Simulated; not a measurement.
Run on CuGaSe₂ (P1, 8 atoms in the cell): relaxation of cell and atoms.

Computed with PBE, PAW files (plane waves).

```
CELL_PARAMETERS angstrom
     -2.80500     2.80500     5.51000
      2.80500    -2.80500     5.51000
      2.80500     2.80500    -5.51000
ATOMIC_POSITIONS crystal
  Ga 0.49680 0.49670 0.99099
  Ga 0.25571 0.74883 0.50154
  Cu 0.00104 0.00105 0.00375
  Cu 0.74742 0.24920 0.49827
  Se 0.87714 0.87246 0.50211
  Se 0.12465 0.62275 0.99489
  Se 0.37436 0.38162 0.50417
  Se 0.62287 0.12739 0.00428
```

Reference input (self-consistent single point, DFT, PBE, plane waves, PAW files): basis.ecutwfc = 420 eV; kpoints.mp_grid.grid = 3 3 4; hamiltonian.xc = pbe; hamiltonian.pseudopotentials = {kind: paw} (the program's default PAW files); scf.occupations.method = gaussian; scf.occupations.width = 0.05 eV. This run's input differs from it in these lines:

Input:
```diff
@@ -16,3 +16,3 @@
 basis:
-  ecutwfc: 420.0
+  ecutwfc: 250.0
 kpoints:
@@ -24,2 +24,4 @@
   occupations: { method: gaussian, width: 0.05 }
+relax:
+  cell: {}
 output:
```

Output, abridged:

```
   [... SCF lines of the steps left out ...]
relax step   1: F+E_penalty+E_count = -42690.12749226 eV  Δ(F+E_penalty+E_count) = +0.000e0 eV  max|allowed force component| = 8.303e-1 eV/Å  Δτ_max = 0.0000 Å  P = +4.054 GPa  Ω = 173.411 Å³  (11 SCF iters, dr2 threshold 1.00e-7 eV, accepted)
relax step   2: F+E_penalty+E_count = -42688.06066769 eV  Δ(F+E_penalty+E_count) = +2.067e0 eV  max|allowed force component| = 1.275e-1 eV/Å  Δτ_max = 0.0523 Å  P = -10.064 GPa  Ω = 181.037 Å³  energy of the carried Pulay correction = -1.969e0 eV  [...]
   [... lines left out ...]
relax step  31: F+E_penalty+E_count = -42690.23573435 eV  Δ(F+E_penalty+E_count) = +8.129e-3 eV  max|allowed force component| = 8.430e-4 eV/Å  Δτ_max = 0.0004 Å  P = -0.000 GPa  Ω = 183.706 Å³  energy of the carried Pulay correction = -8.135e-3 eV  [...]
relax step  32: F+E_penalty+E_count = -42690.25312548 eV  Δ(F+E_penalty+E_count) = -1.739e-2 eV  max|allowed force component| = 8.858e-4 eV/Å  Δτ_max = 0.0000 Å  P = -0.005 GPa  Ω = 183.706 Å³  stress off target by 2.28e-2 GPa  SCF on the basis [...]
basis re-selected at this cell: Δ(F+E_penalty+E_count) = -1.739e-2 eV, ΔP = -0.005 GPa vs the last step
Free energy (F): -42690.253125 eV
Internal energy: -42690.252116 eV  (E = F + TS)
E sigma→0 (E₀):  -42690.252621 eV
Entropy (-TS):   -0.001009 eV (-0.126 meV/atom)
Fermi energy:    7.697292 eV
--- Forces (eV/Å), atoms counted from 1 ---
  atom   1  Ga    -0.00022092     0.00065297     0.00000016
  atom   2  Ga     0.00088581    -0.00022653    -0.00016594
  atom   3  Cu     0.00013524    -0.00018012     0.00005088
  atom   4  Cu    -0.00028637     0.00015042     0.00011017
  atom   5  Se    -0.00044385    -0.00008251     0.00008412
   [... lines left out ...]
  cell:  # Å, volume = 183.7055 Å³
   [... lines left out ...]
    - { symbol: Se, position: [0.8748067257933061, 0.8783153737296576, 0.503303691852578] }
    - { symbol: Se, position: [0.12147659589857257, 0.6249068606693273, -0.003540246819463173] }
    - { symbol: Se, position: [0.37490292285437865, 0.3714767893136123, 0.49645361779067043] }
    - { symbol: Se, position: [0.6283065450668972, 0.12481298928075221, 0.0032985796204720473] }
```

The run converged. 

Summary of the result:
Free energy E − TS (on the zero of these files): -42690.2531 eV
Pressure: -0.01 GPa
Final cell: a = 6.9239 Å, b = 6.9241 Å, c = 6.9241 Å, α = 131.25°, β = 131.24°, γ = 71.38°
Final volume per atom: 22.96 Å³
Relaxation steps: 32

The starting cell has typed, rounded lattice constants, without a prior relaxation at this level. Its atoms were displaced at random from the sites of space group no. 122. Spin polarisation is off. The program's pressure includes its estimate of the finite-basis (Pulay) stress. Without the estimate this run gives -40.01 GPa. The cutoff lies below the one recommended for these files. A gap is left out here, as mesh or smearing make it unsure.

Cost on one core of a shared machine: roughly 4 min.
